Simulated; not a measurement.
An input (r2SCAN/PAW, spin-orbit coupling left out):

Input:
```yaml
crystal:
  lattice:
    - [-4.061212142, 4.061212142, 4.495252509]
    - [4.061212142, -4.061212142, 4.495252509]
    - [4.061212142, 4.061212142, -4.495252509]
  atoms:
    - { symbol: Cs, position: [0.25, 0.75, 0.5] }
    - { symbol: Cs, position: [0.75, 0.25, 0.5] }
    - { symbol: Cs, position: [0.2680697132, 0.2680697132, 0] }
    - { symbol: Cs, position: [0.7319302868, 0.7319302868, 0] }
    - { symbol: H, position: [0.0859034039, 0.2403097363, 0.3262131402] }
    - { symbol: H, position: [0.9140965961, 0.7596902637, 0.6737868598] }
    - { symbol: H, position: [0.2403097363, 0.9140965961, 0.1544063324] }
    - { symbol: H, position: [0.7596902637, 0.0859034039, 0.8455936676] }
    - { symbol: S, position: [0.240876703, 0.7508577104, 0.9917344134] }
    - { symbol: S, position: [0.759123297, 0.2491422896, 0.0082655866] }
    - { symbol: S, position: [0.7508577104, 0.759123297, 0.5099810073] }
    - { symbol: S, position: [0.2491422896, 0.240876703, 0.4900189926] }
basis: { ecutwfc: 500, ecutrho_ratio: 4, xc_grid: 4, fft_grid_basis: typed }
kpoints: { mp_grid: { grid: [5, 5, 5] } }
hamiltonian:
  xc: r2scan
  dispersion: none
  pseudopotentials: { kind: paw }
scf: { occupations: { method: fermi_dirac, width: 0.05 }, convergence: { dr2_threshold: 0.0000000012 } }
relax: { f_tol: 0.005, max_steps: 50 }
output: { forces: true, stress: true }
checkpoint: { write: state.ck, write_every: 1000 }
```

Problem. Which symmetry and how many k-points will the program report, and about how many plane waves at Γ?

Solution. Space group I4/m (ITA 87) with 8 operations, k-points 21 of 125, and 7525 plane waves at Γ.

Problem. And the final pressure?

Solution. 1.13 GPa (compression positive).

The cells carry an imposed strain or load. Stability against distortions was not tested. The cell was made from CsHS (space group I4/m, No. 87; a cell from a computed database, its experimental status unchecked) by this change: isotropic strain −2.03 %.
